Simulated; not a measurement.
Amorphous hafnia (Hf₁₆O₃₂), 48 atoms at 9.20 g/cm³, one PBE-relaxed geometry, zone centre. Methods: PBE, scalar-relativistic without spin-orbit coupling; r2SCAN, scalar-relativistic without spin-orbit coupling; HSE06, scalar-relativistic without spin-orbit coupling. Plane waves to 420 eV (r2SCAN 500 eV); exact exchange is cut at the cell's faces. All rungs ran without spin polarisation.

The cell was made by melting and quenching with the CHGNet potential and then relaxed with DFT. O atoms were pushed apart under 1.9 Å during the dynamics, to hinder bonds among them. The hot cell started wider than the set density and was brought back towards it in steps. It is the lowest in DFT energy of 8 quenches. It is a model cell: composition and starting density were chosen by hand, and all elements were melted together. No dispersion term was used. Its density started from a set value of 9.20 and ended at 9.20 g/cm³. Cooling (nominally 240 K/ps over its main leg) ran many orders faster than in experiment, which tends to leave more defects and strain. A cell of this size samples the disorder only roughly. The volume was held where the preparation left it and the shape relaxed, at a PBE pressure of -2.2 GPa (tension). Stress components on the final sampling reach 2.2 GPa.

The relaxation ran on one k-point at (1/4, 1/4, 1/4). At PBE the gap is 3.99 eV on a 2×2×2 Γ-centred mesh, and the spacing at the zone centre alone 4.11 eV.

### Question
What zone-centre spacing does r2SCAN give, roughly?

### Answer
4.59 eV (+0.48 eV against PBE).

### Question
What zone-centre spacing does HSE06 give, roughly?

### Answer
5.69 eV (+1.59 eV against PBE).

The highest filled and the lowest empty state spread over these numbers of atoms (participation numbers): PBE: 9.9 and 23.1; r2SCAN: 9.7 and 19.5; HSE06: 8.4 and 22.5.
